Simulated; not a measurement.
A 95-atom cell of O vacancy (broken-bond start) in wurtzite ZnO, charge +1, off equilibrium (a step of a relaxation). Calculation: PBE, PAW (plane waves to 420 eV). 2×2×2 shifted k-points, spin-polarised from a moment of 1 μB. The relaxation began from host sites, with small random moves and one neighbour of the vacancy pushed 0.95 Å away from it along c. Other starts of this defect can end lower.

```
95
Lattice="9.838 0.000 0.000 0.000 11.360 0.000 0.000 0.000 10.588" Properties=species:S:1:pos:R:3 pbc="T T T"
Zn    -0.043     1.928     5.332
Zn    -0.006     3.775     2.646
Zn     1.613     0.952     2.700
Zn     1.649     4.742     5.281
O     -0.016     3.747     4.672
O      1.644     0.925     4.684
O      1.617     4.726     2.028
Zn     0.044     1.883     9.773
Zn    -0.004     3.828     7.927
Zn     1.673     0.927     7.915
Zn     1.616     4.755    10.598
O     -0.001     1.897     7.354
O     -0.004     3.840     9.915
O      1.638     0.919     9.949
O      1.647     4.736     7.280
Zn     0.000     7.565     5.288
Zn     0.000     9.466     2.683
Zn     1.644     6.626     2.632
Zn     1.636    10.416     5.288
O     -0.001     7.574     2.000
O     -0.002     9.461     4.646
O      1.643     6.625     4.639
O      1.619    10.407     1.991
Zn    -0.005     7.579    10.579
Zn     0.004     9.448     7.931
Zn     1.641     6.628     7.939
Zn     1.626    10.390    10.626
O     -0.003     7.571     7.287
O      0.001     9.471     9.937
O      1.644     6.628     9.934
O      1.639    10.398     7.283
Zn     3.286     1.893     5.283
Zn     3.315     3.756     2.622
Zn     4.924     0.939     2.642
Zn     4.911     4.737     5.281
O      3.255     1.921     1.993
O      3.282     3.783     4.644
O      4.913     0.940     4.640
O      4.916     4.735     1.993
Zn     3.254     1.897    10.590
Zn     3.279     3.800     7.928
Zn     4.918     0.948     7.940
Zn     4.916     4.729    10.566
O      3.286     1.903     7.289
O      3.278     3.781     9.935
O      4.919     0.946     9.940
O      4.913     4.737     7.285
Zn     3.272     7.573     5.279
Zn     3.285     9.470     2.636
Zn     4.917     6.632     2.640
Zn     4.913    10.414     5.289
O      3.272     7.573     1.991
O      3.275     9.471     4.638
O      4.921     6.625     4.636
O      4.922    10.418     1.995
Zn     3.285     7.579    10.577
Zn     3.284     9.464     7.936
Zn     4.914     6.633     7.925
Zn     4.916    10.411    10.569
O      3.284     7.575     7.285
O      3.277     9.466     9.942
O      4.918     6.631     9.936
O      4.917    10.411     7.295
Zn     6.546     1.909     5.283
Zn     6.531     3.788     2.604
Zn     8.159     0.932     2.640
Zn     8.189     4.741     5.284
O      6.566     1.919     2.023
O      6.559     3.789     4.642
O      8.236     0.936     4.670
O      8.200     4.692     1.980
Zn     6.575     1.869    10.557
Zn     6.548     3.798     7.927
Zn     8.163     0.922     7.924
Zn     8.173     4.739    10.627
O      6.548     1.903     7.287
O      6.557     3.794     9.935
O      8.163     0.927     9.970
O      8.184     4.745     7.280
Zn     6.558     7.567     5.284
Zn     6.553     9.465     2.643
Zn     8.204     6.633     2.630
Zn     8.200    10.409     5.290
O      6.566     7.569     1.992
O      6.560     9.469     4.636
O      8.199     6.630     4.641
O      8.234    10.419     1.985
Zn     6.563     7.567    10.572
Zn     6.551     9.456     7.934
Zn     8.193     6.624     7.930
Zn     8.183    10.379    10.612
O      6.556     7.572     7.291
O      6.561     9.468     9.943
O      8.196     6.626     9.942
O      8.191    10.401     7.288
```

Which atoms (counted from 1) feel the largest forces, and how much energy is released by the end of this relaxation?


```
atom     Fx     Fy     Fz  size (eV/Å)
----  -----  -----  -----  -----------
Zn8   -0.82   0.39   1.28         1.57
Zn9   -0.04   0.77  -0.59         0.97
Zn10   0.62  -0.43  -0.53         0.92
O36   -0.28  -0.70   0.11         0.76
```
Relaxation lowers the energy by 0.66 eV.
